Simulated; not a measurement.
A relaxation of cell and atoms of Tc3Ni (P6_3/mmc, 8 atoms in the cell) with the program.

Computed with LDA (PW92), PAW files (plane waves).

```yaml
crystal:
  lattice:
    - [5.41678, 0.00000, 0.00000]
    - [-2.70839, 4.69107, 0.00000]
    - [0.00000, 0.00000, 4.37200]
  atoms:
    - { symbol: Ni, position: [0.66667, 0.33333, 0.25000] }
    - { symbol: Ni, position: [0.33333, 0.66667, 0.75000] }
    - { symbol: Tc, position: [0.83408, 0.66816, 0.75000] }
    - { symbol: Tc, position: [0.16592, 0.33184, 0.25000] }
    - { symbol: Tc, position: [0.16592, 0.83408, 0.25000] }
    - { symbol: Tc, position: [0.83408, 0.16592, 0.75000] }
    - { symbol: Tc, position: [0.33184, 0.16592, 0.75000] }
    - { symbol: Tc, position: [0.66816, 0.83408, 0.25000] }
```

Reference input (self-consistent single point, DFT, LDA (PW92), plane waves, PAW files): basis.ecutwfc = 36.7 Ry; kpoints.mp_grid.grid = 5 5 5; hamiltonian.xc = lda; hamiltonian.pseudopotentials = {kind: paw} (the program's default PAW files); scf.occupations.method = gaussian; scf.occupations.width = 0.0147 Ry. This run's input differs from it in these lines:

```diff
@@ -24,2 +24,4 @@
   occupations: { method: gaussian, width: 0.0147 Ry }
+relax:
+  cell: {}
 output:
```

The program printed (abridged):

```
   [... SCF lines of the steps left out ...]
relax step   1: F+E_penalty+E_count = -43234.84118673 eV  Δ(F+E_penalty+E_count) = +0.000e0 eV  max|allowed force component| = 1.852e-1 eV/Å  Δτ_max = 0.0000 Å  P = -23.108 GPa  Ω = 111.095 Å³  (9 SCF iters, dr2 threshold 1.00e-7 eV, accepted)
relax step   2: F+E_penalty+E_count = -43235.04441519 eV  Δ(F+E_penalty+E_count) = -2.032e-1 eV  max|allowed force component| = 4.364e-1 eV/Å  Δτ_max = 0.0062 Å  P = +25.708 GPa  Ω = 95.647 Å³  energy of the carried Pulay correction = +7.003e-3 eV  [...]
   [... lines left out ...]
relax step   6: F+E_penalty+E_count = -43235.54170764 eV  Δ(F+E_penalty+E_count) = -5.865e-5 eV  max|allowed force component| = 4.472e-4 eV/Å  Δτ_max = 0.0010 Å  P = +0.003 GPa  Ω = 102.141 Å³  energy of the carried Pulay correction = +3.935e-3 eV  [...]
relax step   7: F+E_penalty+E_count = -43235.53955078 eV  Δ(F+E_penalty+E_count) = +2.157e-3 eV  max|allowed force component| = 4.477e-4 eV/Å  Δτ_max = 0.0000 Å  P = -0.049 GPa  Ω = 102.141 Å³  stress off target by 4.93e-2 GPa  SCF on the basis [...]
basis re-selected at this cell: Δ(F+E_penalty+E_count) = +2.157e-3 eV, ΔP = -0.051 GPa vs the last step
the relaxation is at rest under the 24 symmetry operations that the run kept from its start: a minimum is not shown …
Free energy (F): -43235.539551 eV
Internal energy: -43235.444350 eV  (E = F + TS)
E sigma→0 (E₀):  -43235.491950 eV
Entropy (-TS):   -0.095201 eV (-11.900 meV/atom)
Fermi energy:    22.767556 eV
--- Forces (eV/Å), atoms counted from 1 ---
  atom   1  Ni    -0.00000000    -0.00000000     0.00000000
   [... lines left out ...]
  cell:  # Å, volume = 102.1407 Å³
   [... lines left out ...]
    - { symbol: Tc, position: [0.16618731942361037, 0.8338126805763896, 0.24999999999999994] }
    - { symbol: Tc, position: [0.8338126805763896, 0.1661873194236103, 0.7499999999999999] }
    - { symbol: Tc, position: [0.3323746388472207, 0.1661873194236103, 0.7499999999999999] }
    - { symbol: Tc, position: [0.6676253611527792, 0.8338126805763896, 0.24999999999999994] }
```

The run converged.  The full log also holds: “iter 5 did not close the SCF: its close was put off for the readings that it lacked (scf_convergence_deferred on its scf_iter line)”. The full log also holds: “iter 5 did not close the SCF: its close was put off for the readings that it lacked (scf_convergence_deferred on its scf_iter line)”.

Summary of the result:
- Free energy E − TS (on the zero of these files) = -43235.5396 eV
- Fermi level (on the code's own zero) = 22.77 eV
- Pressure = -0.05 GPa
- Final cell = a = b = 5.268 Å, c = 4.250 Å, α = β = 90.00°, γ = 120.00°
- Final volume per atom = 12.77 Å³
- Relaxation steps = 7

The starting cell comes from a database of computed structures (which also holds hypothetical and non-ambient phases and stackings), without a prior relaxation at this level. Its lattice was rescaled by a random factor within 2.5 % of one. Spin polarisation is off. The relaxation keeps the symmetry of its start, so its end need not be a minimum. The program's pressure includes its estimate of the finite-basis (Pulay) stress. The cutoff lies below the one recommended for these files.

Cost on one core of a shared machine: roughly 50 s.

Keys are those of the program.
